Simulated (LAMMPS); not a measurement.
Consider Si (diamond structure) with 75 % of Si sites Ge, 1000 atoms, bulk, with Monte Carlo swaps of unlike atoms between MD steps at 400 K (30 attempts an atom) in molecular dynamics.

Method: classical MD, pair style tersoff, file SiCGe.tersoff (SiCGe.tersoff-Si(D)-Ge); code LAMMPS.

### Question
Predict the volume per atom, the Warren-Cowley parameter Ge-Si, first shell (negative: neighbours more often than at random; error set to 0.002 at least), the Warren-Cowley parameter Si-Si, first shell (negative: neighbours more often than at random; error set to 0.002 at least).

### Answer
volume per atom: 22.146 ± 0.004 Å³; Warren-Cowley parameter Ge-Si, first shell (negative: neighbours more often than at random; error set to 0.002 at least): 0.000 ± 0.006; Warren-Cowley parameter Si-Si, first shell (negative: neighbours more often than at random; error set to 0.002 at least): 0.00 ± 0.02.
